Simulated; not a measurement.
Here is the system:

```xyz
1
Lattice="2.6875 0.0000 0.0000 0.0000 2.6875 0.0000 0.0000 0.0000 2.6875" Properties=species:S:1:pos:R:3 pbc="T T T"
As     1.3438     1.3438     1.3438
```

The numbers are results of PBEsol with spin-orbit coupling, rigid bands (plane waves, PAW), not measurements. Condition of this run: spin-orbit coupling switched on. How the cell was made: cell and atoms relaxed with PBEsol.

### Question
Predict the product ρ₀λ of resistivity and mean free path that follows from the Fermi surface's area.

### Answer
5.5 ×10⁻¹⁶ Ω·m².

### Question
And the Drude plasma energy and the root-mean-square Fermi velocity at 300 K?

### Answer
12.5 eV; 1.7e6 m/s.

A metal at this level (no band gap); rigid bands, thermally averaged at 300 K, both spins. τ is one relaxation time for all states; the product of resistivity and mean free path takes one path for all states instead.

As (Pm-3m) is not the form stable at room temperature and pressure; it is a metastable, high-pressure, high- or low-temperature or hypothetical form.
